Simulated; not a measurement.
Cell and atoms of amorphous Al36O52 on rock-salt TiN (111): Atoms 1 to 72 are the crystal's; the lateral cell is the crystal's, and c was relaxed. No test for moments was run.

```
Al9Ti9N9O13
1.0
    9.00904     0.00000     0.00000
    0.00000    10.40274     0.00000
    0.00000     0.00000    19.12148
N Ti Al O
36 36 36 52
Direct
  0.17070   0.07406   0.02088
  0.99670   0.34572   0.01438
  0.17470   0.57599   0.00790
  0.99412   0.81899   0.01602
  0.51172   0.07673   0.01982
  0.33826   0.33471   0.02182
  0.49720   0.58336   0.01135
  0.32198   0.82866   0.97642
  0.82924   0.09897   0.01328
  0.67987   0.34350   0.01596
  0.82785   0.59484   0.01064
  0.65541   0.84019   0.01448
  0.00556   0.00517   0.14353
  0.17327   0.25016   0.14052
  0.00620   0.50134   0.14391
  0.17151   0.75162   0.14186
  0.33864   0.00249   0.14155
  0.50217   0.25263   0.14342
  0.33549   0.50228   0.14276
  0.49948   0.75287   0.14187
  0.67175   0.00516   0.14510
  0.83803   0.25338   0.14342
  0.66695   0.50305   0.14507
  0.83536   0.75473   0.14474
  0.17294   0.42256   0.27159
  0.00423   0.17133   0.27130
  0.17259   0.92197   0.27124
  0.00442   0.67213   0.27476
  0.50504   0.41959   0.27450
  0.34338   0.17410   0.27274
  0.50989   0.92512   0.27483
  0.33437   0.66948   0.27283
  0.83863   0.41859   0.27336
  0.67472   0.17039   0.27766
  0.83876   0.92203   0.27419
  0.67105   0.66812   0.27262
  0.00692   0.16516   0.07482
  0.16692   0.40968   0.07889
  0.99940   0.66808   0.08526
  0.15402   0.91739   0.08042
  0.34200   0.16375   0.06732
  0.50569   0.41450   0.08027
  0.32898   0.65510   0.08045
  0.51271   0.92875   0.08720
  0.66816   0.17816   0.08107
  0.83377   0.42121   0.08632
  0.67016   0.66850   0.08614
  0.84199   0.92556   0.08079
  0.17469   0.08894   0.20532
  0.00376   0.33640   0.20719
  0.17035   0.58912   0.20799
  0.00281   0.83476   0.20721
  0.50696   0.08941   0.21124
  0.33923   0.33879   0.20708
  0.50334   0.58822   0.20768
  0.33494   0.83427   0.20772
  0.83718   0.08637   0.20863
  0.67110   0.33751   0.21099
  0.83760   0.58517   0.20878
  0.67169   0.83746   0.21114
  0.01232   0.00440   0.32823
  0.17364   0.25301   0.32835
  0.00679   0.50031   0.32770
  0.17372   0.76181   0.33328
  0.34062   0.00612   0.33218
  0.50497   0.24973   0.33656
  0.34538   0.50532   0.33211
  0.49937   0.75598   0.32853
  0.67994   0.00507   0.34294
  0.84765   0.25890   0.33170
  0.66926   0.50445   0.33066
  0.83472   0.75710   0.33171
  0.68151   0.00990   0.96085
  0.30551   0.29828   0.71814
  0.65703   0.49751   0.95465
  0.78002   0.15164   0.82840
  0.53479   0.39492   0.80265
  0.99379   0.72898   0.71828
  0.13837   0.74650   0.95110
  0.80527   0.96949   0.69304
  0.32873   0.33701   0.58141
  0.99489   0.62362   0.46571
  0.61823   0.06247   0.48946
  0.82536   0.42446   0.80817
  0.98899   0.50572   0.96214
  0.44721   0.12038   0.85032
  0.11915   0.53374   0.82228
  0.35822   0.62654   0.72399
  0.12886   0.03564   0.70702
  0.95440   0.92211   0.48174
  0.47090   0.61300   0.56886
  0.02543   0.44764   0.61488
  0.15600   0.10692   0.48849
  0.16741   0.39882   0.45701
  0.66716   0.68802   0.80759
  0.22679   0.98722   0.93897
  0.81484   0.76485   0.96277
  0.87139   0.17245   0.58705
  0.34947   0.87194   0.48989
  0.63046   0.67591   0.45746
  0.93960   0.89069   0.83151
  0.84629   0.26414   0.96257
  0.13252   0.23970   0.84875
  0.50408   0.74601   0.96425
  0.49047   0.06953   0.62313
  0.83688   0.69689   0.59444
  0.33684   0.45178   0.95044
  0.45478   0.90868   0.73857
  0.97171   0.09517   0.51759
  0.33885   0.84760   0.39582
  0.67850   0.63230   0.55090
  0.15784   0.18828   0.75570
  0.52150   0.09804   0.40698
  0.45428   0.73252   0.50314
  0.60386   0.98129   0.68567
  0.80429   0.90066   0.90281
  0.06457   0.49694   0.52233
  0.82681   0.43276   0.90365
  0.51997   0.58333   0.39507
  0.41788   0.46111   0.54123
  0.05971   0.89059   0.74522
  0.45651   0.99707   0.53527
  0.67623   0.12820   0.57272
  0.64534   0.68263   0.90143
  0.38605   0.46188   0.74779
  0.26590   0.13216   0.88955
  0.17152   0.65013   0.75765
  0.96204   0.60269   0.64823
  0.63388   0.12478   0.88976
  0.93802   0.75742   0.52047
  0.82914   0.01428   0.78256
  0.43224   0.24624   0.78928
  0.89326   0.33086   0.60662
  0.00141   0.84622   0.39638
  0.85602   0.74057   0.79113
  0.94238   0.20290   0.87738
  0.94982   0.07084   0.65697
  0.17176   0.09551   0.39530
  0.00171   0.43199   0.77699
  0.14639   0.58531   0.40506
  0.71318   0.29126   0.78818
  0.50286   0.44011   0.89393
  0.77246   0.98659   0.45255
  0.22008   0.26017   0.51519
  0.44439   0.96364   0.82286
  0.84097   0.81529   0.65900
  0.31835   0.35367   0.39568
  0.67444   0.52498   0.78333
  0.41005   0.22597   0.64119
  0.19778   0.38477   0.64772
  0.65895   0.80627   0.39579
  0.19731   0.40452   0.87843
  0.49904   0.73925   0.76161
  0.10383   0.88747   0.88726
  0.37886   0.67272   0.63947
  0.82878   0.60007   0.41224
  0.31928   0.98853   0.68014
  0.04218   0.62660   0.89311
  0.01907   0.34194   0.39723
  0.17106   0.93634   0.50764
```

Method: PBE, scalar-relativistic without spin-orbit coupling (plane waves to 420 eV, PAW).

The film was packed at random, melted and quenched on the CHGNet potential while the crystal's atoms were held, annealed with the faces free, and all was then relaxed with DFT. O and N atoms were pushed apart under 1.9 Å during the dynamics, to hinder bonds among them. The hot cell started wider than the set density and was brought back towards it in steps. It is the lowest in DFT energy of 8 quenches. It is a model cell: composition and starting density were chosen by hand. No dispersion term was used.

Cut-offs for bonds: N-N 1.70 Å, N-Ti 2.48 Å, N-Al 2.44 Å, N-O 1.64 Å, Ti-Ti 3.12 Å, Ti-Al 2.89 Å, Ti-O 2.60 Å, Al-Al 2.66 Å, Al-O 2.32 Å, O-O 1.58 Å. Two cations that share two anions don't count as bonded, nor two that share one unless they lie closer than Ti-Ti 3.04 Å, Ti-Al 2.81 Å, Al-Al 2.59 Å.

Question: Which bonds join crystal and film, and how many per nm² of interface (two interfaces a cell)?

Answer: Ti-O: 31 (16.5 per nm²), N-Al: 26 (13.9 per nm²).

Question: Give the coordination and bond lengths of the film's atoms.

Answer: 
```json
{
 "Mean coordination of Al by anions": "4.44 (21 with 4, 14 with 5, 1 with 6)",
 "Mean coordination of O": "3.17 (5 with 2, 35 with 3, 10 with 4, 2 with 5)",
 "Mean Al-O bond": "1.848 Å (spread 0.091 Å, 134 counted)",
 "Bond angle at Al": "mean 108.0°, spread 22.8°",
 "Bond angle at O": "mean 113.4°, spread 21.9°"
}
```
